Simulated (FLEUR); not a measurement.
Input and output of a self-consistent single point for KF (Fm-3m, 2 atoms in the cell) (FLEUR).

Method: PBE, all-electron FLAPW (FLEUR), scalar-relativistic valence in FLEUR.

The change in words: lattice scaled by 0.98. Reference geometry:
```yaml
crystal:
  lattice:
    - [0.00000, 2.65442, 2.65442]
    - [2.65442, 0.00000, 2.65442]
    - [2.65442, 2.65442, 0.00000]
  atoms:
    - { symbol: K, position: [0.00000, 0.00000, 0.00000] }
    - { symbol: F, position: [0.50000, 0.50000, 0.50000] }
```

Reference input (self-consistent single point, DFT, PBE, all-electron FLAPW (FLEUR), scalar-relativistic valence): Kmax = 3.8 1/bohr; GmaxXC = 15.2 1/bohr; xcFunctional = pbe; jspins = 1; l_soc = F; mode = hist; fermiSmearingEnergy = 0.00073499 Htr; mesh (inpgen div1-3) = 9 9 9; inpgen gamma flag = false; Gmax = 15.2 1/bohr; numbands = 0; maxIterBroyd = 99. This run's input differs from it in these lines:

```diff
@@ -3,5 +3,5 @@
 &input film=f /
--0.0000000000 5.0161173711 5.0161173711
-5.0161173711 -0.0000000000 5.0161173711
-5.0161173711 5.0161173711 0.0000000000
+-0.0000000000 4.9157955906 4.9157955906
+4.9157955906 -0.0000000000 4.9157955906
+4.9157955906 4.9157955906 -0.0000000000
 1.0
@@ -43,5 +43,5 @@
          <bravaisMatrix>
-            <row-1>    0.0000000000000000     5.0161173711000000     5.0161173711000000</row-1>
-            <row-2>    5.0161173711000000     0.0000000000000000     5.0161173711000000</row-2>
-            <row-3>    5.0161173711000000     5.0161173711000000     0.0000000000000000</row-3>
+            <row-1>    0.0000000000000000     4.9157955906000002     4.9157955906000002</row-1>
+            <row-2>    4.9157955906000002     0.0000000000000000     4.9157955906000002</row-2>
+            <row-3>    4.9157955906000002     4.9157955906000002     0.0000000000000000</row-3>
          </bravaisMatrix>
```

Log, with long lists cut:

```
 Iteration:     1   Distance:      14.00211268 me/bohr^3
 Iteration:     2   Distance:      11.88828755 me/bohr^3
 Iteration:     3   Distance:       4.41272546 me/bohr^3
 Iteration:     4   Distance:       7.03271609 me/bohr^3
 Iteration:     5   Distance:       2.52665265 me/bohr^3
   [... 7 lines left out ...]
 Iteration:    13   Distance:       0.00041800 me/bohr^3
 Iteration:    14   Distance:       0.00003846 me/bohr^3
 Iteration:    15   Distance:       0.00001714 me/bohr^3
 Iteration:    16   Distance:       0.00000095 me/bohr^3
 Run finished successfully
 Stop message:
   Structural relaxation: Done

[file out, last iteration]
             iter=     17
[...]
          total density-effective poten   -1.1025607112E+03
          total charge density-energy d   -4.3933898613E+01
 Updated energy parameters for spin:           1
[...]
 fermi energy and band-weighting factors:

[...]
FERMIE:
          first approx. to ef    (T=0)  :  -0.006953 htr   (energy of the highest occ. eigenvalue)
          number of occ. states  (T=0)  :        280
          first approx. to seigv (T=0)  :  -5.485244 htr
          sum of weights of occ. states :   8.000000
          sum of semicore charge        :   0.000000 e
FERHIS:  Fermi-Energy by histogram:
          bandgap                     :   0.249159 htr
   [... lines left out ...]
          charge neutrality (T=0)     :   0.000000    (zero if the highest occ. eigenvalue is "entirely" occupied)
 Direct bandgap for spin            1 :   0.24942740773779321       Htr
 ---->    free energy=                      -702.1272372436 htr
   [... lines left out ...]
      extrapolation for T->0
 ---->    total electron energy=            -702.1272372436 htr
 ***** TOTAL FORCES ON ATOMS *****
 TOTAL FORCE FOR ATOM TYPE=  1  X=  0.000   Y=  0.000   Z=  0.000
                       FX_TOT= 0.000000 FY_TOT= 0.000000 FZ_TOT= 0.000000
 TOTAL FORCE FOR ATOM TYPE=  2  X=  4.916   Y=  4.916   Z=  4.916
                       FX_TOT= 0.000000 FY_TOT= 0.000000 FZ_TOT= 0.000000
 Structural relaxation: Done
```

The run converged in 16 iterations. FLEUR gives forces in its relaxation mode, with a further iteration, so its stop message speaks of a relaxation. Against the reference run the free energy goes up by 22.2 meV/atom and the gap on the mesh goes from 6.442 to 6.780 eV.

The starting cell comes from a database of computed structures (which also holds hypothetical and non-ambient phases and stackings), without a prior relaxation at this level. For this run, on top of that: lattice scaled by 0.98. Values depend on the basis (sphere radii, cutoffs, local orbitals), which need not be converged.
